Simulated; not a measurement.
Input:

```
CELL_PARAMETERS angstrom
      3.71266     0.00000     0.00000
      1.85633     3.21525     0.00000
      1.85633    -1.07175     2.90610
ATOMIC_POSITIONS crystal
  Sr 0.00000 0.00000 0.00000
  O  0.00000 0.50000 0.50000
```

No spin polarisation.

Method: Kohn–Sham DFT with the PBEsol functional, run with PAW and 420 eV plane waves, no spin-orbit coupling. k-mesh 11×11×11 (Γ-centred); smearing 0.05 eV (Fermi–Dirac).

Q: Predict the space group and smallest direct gap.

A: The space group is R-3m (No. 166). The smallest direct gap is 3.26 eV.

The cells carry an imposed strain or load. No phonon test of stability was made. The cell was made from SrO in the rock salt structure (space group Fm-3m, No. 225) by this change: biaxial strain +2.50 %, plane normal [111], relaxed out of plane.
